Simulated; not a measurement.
BaTe (Fm-3m): ε∞ = 6.444, static ε₀ = 12.66, effective LO energy 17.3 meV, electron mass 0.365 mₑ (band masses from the program with PBEsol with spin-orbit coupling, rigid bands, cell and atoms relaxed with PBEsol; dielectric constants and zone-centre modes from the program with LDA on its own relaxed cell).

Task: Work out the Fröhlich coupling α = (1/ε∞ − 1/ε₀) √(m Ry/ħω_LO) and what it means for transport at 300 K.

Result: 1/ε∞ − 1/ε₀ = 0.0762 and √(m × 13.606 eV/ħω) = 16.9, so α = 1.29; in weak coupling the polaron mass is about m(1 + α/6). By Feynman's variational polaron with Hellwarth and Biaggio's mobility, the polar-phonon-limited mobility is 72 cm²/(V·s) at 300 K (95 at 200 K, 61 at 400 K).

Model: isotropic Fröhlich coupling of one parabolic band to one effective longitudinal optical (LO) phonon, from the dielectric constants and phonon modes at the zone centre, chosen so that α equals the sum over the polar modes. Acoustic, nonpolar, intervalley and impurity scattering are left out, and they lower the mobility further; with several valleys or bands the averaged mass is a rough stand-in. Semilocal functionals tend to overestimate ε∞, which makes α low and the mobility high.

Formula and space group known from diffraction (Crystallography Open Database), not checked to be the room-temperature form: BaTe (Fm-3m).
